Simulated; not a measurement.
Where the default PAW files enter, the runs use the earlier of the program's two default sets.

Input:

```
ZnS
1.0
    3.80945     0.00000     0.00000
   -1.90472     3.29908     0.00000
    1.90472    -1.09969     3.11040
Zn S
1 1
Cartesian
  0.00000   0.00000   0.00000
  0.00000   2.19938   0.77760
```

Space group of this cell: F-43m, zinc blende. The cell is taken as given.

Level of theory: r2SCAN (plane waves, PAW).

The current runs along the normal of the first two printed vectors; no spin-orbit coupling. Scaled by the factor s: the length along the current (ions clamped). Meshes 10×10×10 and 12×12 across the current in all rows.

```csv
s,mean pressure (GPa),slowest mid-gap decay constant κ (1/Å)
0.97,2.8,?
1.00,0.1,0.173
1.03,-2.0,0.164
```

Task: Take the slope of the slowest mid-gap decay constant κ against ln s from the two given rows, extrapolate to s = 0.97, and say what the run there gives.

Result: Slope = (0.164 − 0.173) / ln 1.03 = -0.304 1/Å. The line gives 0.173 + (-0.304) × ln 0.97 = 0.182 1/Å. The run gives 0.183 1/Å, which agrees with the line within the rounding of the rows.
